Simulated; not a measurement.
MgS under load (space group I4/mmm), r2SCAN with spin-orbit coupling, rigid bands. Condition of this run: uniaxial stress zz = 2 GPa (compression positive) (the target of the relaxation). Band gap 3.36 eV, N_c = 6.27e18 cm⁻³ and N_v = 4.53e19 cm⁻³ at 300 K, conductivity masses along y (a = (0.00, 2.61, 2.56) Å; b = (2.61, 0.00, 2.56) Å; c = (2.61, 2.61, 0.00) Å) of 0.326 mₑ (electrons) and 1.11 mₑ (holes). Take k_BT = 0.02585 eV.

Q: Find the intrinsic carrier density and the intrinsic Fermi level.

A: n_i = √(N_c N_v) exp(−E_g/2k_BT) = 1.69e19 × exp(−64.99) = 1.0e-9 cm⁻³. The level lies (k_BT/2) ln(N_v/N_c) = 26 meV from mid-gap (positive towards the conduction band). Each 0.1 eV added to the gap lowers n_i by a factor of 6.9.

Q: What thermal injection velocity √(2k_BT/πm) limits a ballistic channel along the direction named?

A: 9.42e6 cm/s for electrons and 5.11e6 cm/s for holes, a ratio of √(m_h/m_e) = 1.85, for dilute carriers.

Q: A film of it is 3 nm thick, with its normal along the direction named. Estimate the confinement energies in an infinite well.

A: ħ²π²/(2m t²) = 0.376 eV·nm²/(m/mₑ × t²) gives 128 meV for electrons and 37.6 meV for holes, so the gap would widen to about 3.53 eV. Finite barriers and nonparabolic bands lower this, and with several valleys or bands the heaviest mass along the normal sets the lowest level, not this average.

Rigid bands with the computed gap; masses take one relaxation time for all states.
